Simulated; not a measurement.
Input and output of a self-consistent single point for Co (P-3m1, 2 atoms in the cell) (unnamed code).

Level of theory: LDA (PW92), default PAW files made with PBE (plane waves; the unnamed code).

```yaml
crystal:
  lattice:
    - [1.26127, -2.18459, 0.00000]
    - [1.26127, 2.18459, 0.00000]
    - [0.00000, 0.00000, 4.09035]
  atoms:
    - { symbol: Co, position: [0.33333, 0.66667, 0.26222], spin: 2.0 }
    - { symbol: Co, position: [0.66667, 0.33333, 0.75000], spin: 2.0 }
```
(The spins are starting values, not results.)

Reference input (self-consistent single point, DFT, LDA (PW92), plane waves, default PAW files made with PBE): basis.ecutwfc = 420 eV; kpoints.mp_grid.grid = 15 15 8; hamiltonian.xc = lda; hamiltonian.pseudopotentials = {kind: paw} (the program's default PAW files); magnetization.spin_polarized = true; scf.occupations.method = fermi_dirac; scf.occupations.width = 0.1 eV. This run's input differs from it in these lines:

Unnamed-code input:
```diff
@@ -11,3 +11,3 @@
 kpoints:
-  mp_grid: { grid: [15, 15, 8] }
+  mp_grid: { grid: [24, 24, 13] }
 hamiltonian:
@@ -18,3 +18,3 @@
 scf:
-  occupations: { method: fermi_dirac, width: 0.1 }
+  occupations: { method: cold, width: 0.01 }
 output:
```

Output, abridged:

```
SCF iter   1: F=—  HF=-10124.885219 eV  |F-HF|=—  |Δ(HF+E_count)|=         —  Δρ=7.91e-2 (↑6.91e-2 ↓7.91e-2)  dr2=2.69e0  dr2_m=4.07e-2  M=3.426 μB ∫|m|=3.552 μB  β_m=0.30  ethr=3.10e-3  ⟨swp⟩=5.0  Hψ=125751  notcnv=0
Mixer restart at iter 1: flushing history
all-band conjugate gradients solve this SCF's bands
preconditioner: auto → none
   [... lines left out ...]
SCF iter  10: F=—  HF=-10125.315571 eV  |F-HF|=—  |Δ(HF+E_count)|=   1.54e-5  S|Δr|=    0.00e0  Δρ=6.93e-5 (↑6.93e-5 ↓3.71e-5)  dr2=2.78e-7  dr2_m=5.55e-7  M=3.215 μB ∫|m|=3.457 μB  β_m=0.77  ethr=2.83e-8  ⟨swp⟩=2.0  Hψ=57432  notcnv=0  defer=2160
SCF iter  11: F=-10125.315571 eV  HF=-10125.315571 eV  |F-HF|=2.99e-8  |Δ(HF+E_count)|=   9.59e-8  S|Δr|=    0.00e0  Δρ=9.83e-6 (↑8.28e-6 ↓9.83e-6)  dr2=3.23e-8  dr2_m=1.32e-8  M=3.215 μB ∫|m|=3.456 μB  ethr=2.94e-10  ⟨swp⟩=7.3  Hψ=133411  notcnv=0
SCF 1 converged in 11 iterations: F = -10125.315571 eV  dr2 = 3.23e-8
Stability not checked (fill_not_monotonic)
Magnetization: 3.2151 μB (18.6075 up, 15.3925 down)
Absolute magnetization: 3.4569 μB (∫|ρ↑−ρ↓|, with the PAW one-centre terms)
Spin contamination: 0.0418 ħ² per cell (⟨S²⟩ above its minimum at these occupations)
Per-site moments (μB): [1.6640511524303838, 1.6640511524303832]
Free energy (F): -10125.315571 eV
Internal energy: -10125.315566 eV  (E = F + TS)
E sigma→0 (E₀):  -10125.315569 eV
Entropy (-TS):   -0.000005 eV (-0.002 meV/atom)
Fermi energy:    17.390349 eV
   [... lines left out ...]
  atom   2  Co     0.00000000     0.00000000     0.18004804
--- Stress (GPa, compression-positive) ---
      -23.711914       0.000000       0.000000
        0.000000     -23.711914      -0.000000
        0.000000      -0.000000     -24.774520
  P = ⅓ Tr σ = -24.0661 GPa (-240.661 kbar)
  The stress holds the Pulay correction. Without it, at fixed plane waves, as pw.x and ABINIT print it: P = -24.3596 GPa
```

The run converged in 11 iterations. Against the reference run the free energy rises by 16.2 meV/atom, the pressure goes from -23.69 to -24.07 GPa, the largest force goes from 0.202 to 0.180 eV/Å and the size of the net moment stays at 1.61 μB/atom.

The starting cell has typed, rounded lattice constants, without a prior relaxation at this level. Its lattice was rescaled by up to half a per cent. One atom was moved a little off its site on purpose. The magnetic order is the one reached from the typed start; others were not searched systematically. With a pressure of about -24 GPa the cell is away from its equilibrium volume at this level. The unnamed code's pressure includes its estimate of the finite-basis (Pulay) stress.

Cost on one core of a shared machine: roughly 90 s.
